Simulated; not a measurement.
Input and output of a self-consistent single point for the (001) slab of VBrO (cut from a parent of space group no. 59; 6 atoms in the cell) (unnamed code).

Computed with PBEsol+U, default PAW files made with PBE (plane waves; the unnamed code).

```
CELL_PARAMETERS angstrom
      3.43849     0.00000     0.00000
      0.00000     3.78819     0.00000
      0.00000     0.00000    19.51759
ATOMIC_POSITIONS crystal
  V  0.50000 0.50000 0.45380
  V  0.00000 0.00000 0.54621
  Br 0.00000 0.50000 0.35865
  Br 0.50000 0.00000 0.64135
  O  0.50000 0.00000 0.48325
  O  0.00000 0.50000 0.51675
```
Moments meant for the start (each program seeds them in its own way; μB, in the order of the atoms V V Br Br O O): 2.0 2.0 0.0 0.0 0.0 0.0.

Reference input (self-consistent single point, DFT, PBEsol+U, plane waves, default PAW files made with PBE): basis.ecutwfc = 420 eV; kpoints.mp_grid.grid = 5 4 1; hamiltonian.xc = pbesol; hamiltonian.pseudopotentials = {kind: paw} (the program's default PAW files); hamiltonian.hubbard.sites = [{species: V, l: d, u_eff: 3.25}] eV; magnetization.spin_polarized = true; scf.occupations.method = fermi_dirac; scf.occupations.width = 0.01 eV. This run's input differs from it in these lines:

Unnamed-code input:
```diff
@@ -14,3 +14,3 @@
 basis:
-  ecutwfc: 420.0
+  ecutwfc: 355.0
 kpoints:
```

Output, abridged:

```
SCF iter   1: F=—  HF=-12366.567703 eV  |F-HF|=—  |Δ(HF+E_count)|=         —  Δρ=3.70e-2 (↑3.70e-2 ↓3.61e-2)  dr2=1.45e1  dr2_m=2.91e-1  M=4.000 μB ∫|m|=4.568 μB  β_m=1.00  ethr=3.10e-3  ⟨swp⟩=9.9  Hψ=3119  notcnv=0
all-band conjugate gradients solve this SCF's bands
preconditioner: auto → Resta (q_TF=auto, 2.094 Å⁻¹)
   [... lines left out ...]
SCF iter  20: F=—  HF=-12365.541080 eV  |F-HF|=—  |Δ(HF+E_count)|=   1.08e-6  Δρ=7.03e-6 (↑7.03e-6 ↓4.38e-6)  dr2=7.83e-8  dr2_m=6.63e-8  M=4.000 μB ∫|m|=4.279 μB  β_m=0.84  ethr=1.92e-10  ⟨swp⟩=10.9  Hψ=3600  notcnv=0
SCF iter  21: F=-12365.541080 eV  HF=-12365.541080 eV  |F-HF|=1.20e-8  |Δ(HF+E_count)|=   2.06e-7  Δρ=2.30e-6 (↑2.15e-6 ↓2.30e-6)  dr2=2.22e-8  dr2_m=6.70e-9  M=4.000 μB ∫|m|=4.279 μB  ethr=1.51e-10  ⟨swp⟩=4.2  Hψ=1958  notcnv=0
SCF 1 converged in 21 iterations: F = -12365.541080 eV  dr2 = 2.22e-8
Crystal: 6 atoms, lattice volume = 254.229 Å³
Symmetry: 4 space group operations
k-points: 9 of 20 (time reversal used)
Initial density: read from a saved state, or passed on in memory by an earlier SCF of this step, an earlier step, the calling program or the single point that …
Starting moments: Σ|m| = 4 μB on 2 of 6 sites; this step starts from the density that it was given
Initial wavefunctions: those read from a saved state, or passed on in memory by an earlier step or the calling program
iter 1 solved again at ethr=4.28e-11 eV; its pass at ethr=1.92e-6 eV (dr2=2.22e-8 eV) is discarded
   [... lines left out ...]
preconditioner: auto → Resta (q_TF=auto, 2.094 Å⁻¹)
spin=Collinear: Resta preconditioning applied to the charge; magnetization (m = ρ↑ − ρ↓) channel mixes plain (no charge-response kernel on spin).
Crystal: 6 atoms, lattice volume = 254.229 Å³
preconditioner: auto → Resta (q_TF=auto, 2.094 Å⁻¹)
spin=Collinear: Resta preconditioning applied to the charge; magnetization (m = ρ↑ − ρ↓) channel mixes plain (no charge-response kernel on spin).
Absolute magnetization: 4.2778 μB (∫|ρ↑−ρ↓|, with the PAW one-centre terms)
Free energy (F): -12365.541080 eV
Fermi energy:    -0.233434 eV
   [... lines left out ...]
--- Stress (GPa, compression-positive) ---
       -0.651170       0.000000       0.000000
        0.000000      -0.535639       0.000000
        0.000000       0.000000      -0.321518
  P = ⅓ Tr σ = -0.5028 GPa (-5.028 kbar)
  The stress holds the Pulay correction. Without it, at fixed plane waves, as pw.x and ABINIT print it: P = -1.6270 GPa
Occupation matrices written to occupation_matrices
```

The first SCF converged in 21 iterations; with the further solves that started from its density, the run took 29 in all.

The starting cell comes from a database of computed structures (which also holds hypothetical and non-ambient phases and stackings), without a prior relaxation at this level. The slab is cut from that crystal, and its faces are unrelaxed. Its lattice was rescaled by up to half a per cent. The magnetic order is the one reached from the typed start; others were not searched systematically. With U or open f shells several self-consistent states can exist. The cutoff lies below the one recommended for these files.

These are the values that this program gave, and no reference: magnets with a U can end in a higher state.

Cost on one core of a shared machine: roughly 60 s.
